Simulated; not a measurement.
Starting geometry of a relaxation of a model of amorphous Hf$_{18}$O$_{37}$H$_{2}$, as a machine-learned potential (CHGNet) left it. It is a model cell: composition and starting density were chosen by hand, and all elements were melted together.

```yaml
crystal:
  lattice:
    - [8.97223, 0.00000, 0.00000]
    - [0.00000, 8.97223, 0.00000]
    - [0.00000, 0.00000, 8.97223]
  atoms:
    - { symbol: Hf, position: [0.65961, 0.47440, 0.66928] }
    - { symbol: Hf, position: [0.90954, 0.38263, 0.02659] }
    - { symbol: Hf, position: [0.87727, 0.79103, 0.21264] }
    - { symbol: Hf, position: [0.75513, 0.85276, 0.62381] }
    - { symbol: Hf, position: [0.44965, 0.82497, 0.86136] }
    - { symbol: Hf, position: [0.34346, 0.16414, 0.63292] }
    - { symbol: Hf, position: [0.32769, 0.53220, 0.55197] }
    - { symbol: Hf, position: [0.13490, 0.87284, 0.47958] }
    - { symbol: Hf, position: [0.91035, 0.49698, 0.43382] }
    - { symbol: Hf, position: [0.27141, 0.12983, 0.99078] }
    - { symbol: Hf, position: [0.46292, 0.93410, 0.31383] }
    - { symbol: Hf, position: [0.79755, 0.11463, 0.32664] }
    - { symbol: Hf, position: [0.96427, 0.17329, 0.68496] }
    - { symbol: Hf, position: [0.09747, 0.73160, 0.85360] }
    - { symbol: Hf, position: [0.35339, 0.63437, 0.16249] }
    - { symbol: Hf, position: [0.66351, 0.10226, 0.97419] }
    - { symbol: Hf, position: [0.52470, 0.34756, 0.27327] }
    - { symbol: Hf, position: [0.17112, 0.25788, 0.30904] }
    - { symbol: O, position: [0.36351, 0.28830, 0.43933] }
    - { symbol: O, position: [0.97944, 0.88329, 0.68260] }
    - { symbol: O, position: [0.67116, 0.85506, 0.40003] }
    - { symbol: O, position: [0.94676, 0.28486, 0.33860] }
    - { symbol: O, position: [0.99081, 0.70854, 0.39499] }
    - { symbol: O, position: [0.70647, 0.43999, 0.88985] }
    - { symbol: O, position: [0.44551, 0.38152, 0.68256] }
    - { symbol: O, position: [0.80075, 0.63488, 0.59749] }
    - { symbol: O, position: [0.85542, 0.18113, 0.88419] }
    - { symbol: O, position: [0.01136, 0.53035, 0.89862] }
    - { symbol: O, position: [0.44843, 0.57347, 0.37812] }
    - { symbol: O, position: [0.24031, 0.92376, 0.89956] }
    - { symbol: O, position: [0.74610, 0.97496, 0.13725] }
    - { symbol: O, position: [0.28192, 0.07642, 0.21908] }
    - { symbol: O, position: [0.67591, 0.89774, 0.83287] }
    - { symbol: O, position: [0.26926, 0.78683, 0.30864] }
    - { symbol: O, position: [0.13324, 0.11617, 0.52201] }
    - { symbol: O, position: [0.13478, 0.45037, 0.46879] }
    - { symbol: O, position: [0.52667, 0.67249, 0.70054] }
    - { symbol: O, position: [0.67963, 0.40534, 0.43949] }
    - { symbol: O, position: [0.56292, 0.52997, 0.11831] }
    - { symbol: O, position: [0.36802, 0.96053, 0.52132] }
    - { symbol: O, position: [0.46006, 0.06838, 0.81244] }
    - { symbol: O, position: [0.73690, 0.26400, 0.14318] }
    - { symbol: O, position: [0.30169, 0.65302, 0.94066] }
    - { symbol: O, position: [0.29862, 0.41738, 0.19363] }
    - { symbol: O, position: [0.79775, 0.07723, 0.56009] }
    - { symbol: O, position: [0.21029, 0.70925, 0.63596] }
    - { symbol: O, position: [0.99390, 0.80223, 0.03483] }
    - { symbol: O, position: [0.85598, 0.55097, 0.19636] }
    - { symbol: O, position: [0.18188, 0.20958, 0.78640] }
    - { symbol: O, position: [0.88211, 0.36739, 0.63675] }
    - { symbol: O, position: [0.09019, 0.24928, 0.07943] }
    - { symbol: O, position: [0.97494, 0.96921, 0.32208] }
    - { symbol: O, position: [0.47858, 0.83174, 0.09440] }
    - { symbol: O, position: [0.56904, 0.12899, 0.33429] }
    - { symbol: O, position: [0.47570, 0.21525, 0.04721] }
    - { symbol: H, position: [0.66272, 0.56599, 0.15136] }
    - { symbol: H, position: [0.63118, 0.47175, 0.96747] }
```

These are PBE, scalar-relativistic without spin-orbit coupling (plane waves to 420 eV, PAW) values and carry that method's errors. Sampling: the zone centre alone; Fermi-Dirac width 0.02 eV; no spin polarisation. The cell may change its shape at fixed volume.

Neighbours within Hf-Hf 3.34 Å, Hf-O 2.52 Å, Hf-H 2.27 Å, O-O 1.58 Å, O-H 1.16 Å, H-H 0.90 Å count as bonded. Two cations that share two anions don't count as bonded, nor two that share one unless they lie closer than Hf-Hf 3.25 Å.

Problem. What does the relaxation do?

Solution. The energy falls by 10 meV/atom in 15 steps, and the largest force component goes from 0.39 to 0.018 eV/Å. The run converged. Stress components of up to 2.0 GPa stay. Mean coordination at one set of cut-offs (metal atoms count anions alone where O, N, F or Cl are present): Hf 6.06 to 6.17, O 3.00 to 3.05, H 1.00 to 1.00.

Problem. Which 6 atoms move most, and how (Å, apart from the cell's own change and a common shift)?

Solution. 
```
atom     dx     dy     dz
----  -----  -----  -----
O37   -0.17  -0.21   0.03
O25    0.13  -0.15   0.04
Hf4    0.14   0.08  -0.06
O33   -0.05  -0.04  -0.12
Hf7    0.02  -0.06   0.11
O54   -0.01  -0.01   0.12
```
